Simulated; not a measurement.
# CaF2 under a change: biaxial strain −1.45 %, plane normal [001], relaxed out of plane

Base system: CaF₂ in the fluorite structure (space group Fm-3m, No. 225; a = 5.420 Å). Axes: x, y, z lie along the cube axes.

Modification: biaxial strain −1.45 %, plane normal [001], relaxed out of plane (Cartesian); in-plane vectors clamped, the third vector and the atoms free.

Calculations: DFT with PBEsol, PAW potentials and a 420 eV plane-wave cutoff, without spin-orbit coupling, earlier PAW set. Settings: 11×11×11 k-points, 0.05 eV Fermi–Dirac smearing.

The volume per atom falls by 0.27 Å³ to 13.00 Å³ and the energy goes up by 3.3 meV/atom. The band gap grows by 0.06 eV (7.25 eV → 7.31 eV) (an upper bound: an edge found on the path is not a true extremum; the base alone) and the out-of-plane strain comes out as +0.84 %. The ratio −ε⊥/ε∥ amounts to 0.58 and the mean in-plane stress (compression positive) is +2.8 GPa.

Cost of the whole job for the changed cell (relaxation, final SCF and bands): very roughly 40 core-seconds.

No phonon test of stability was made.
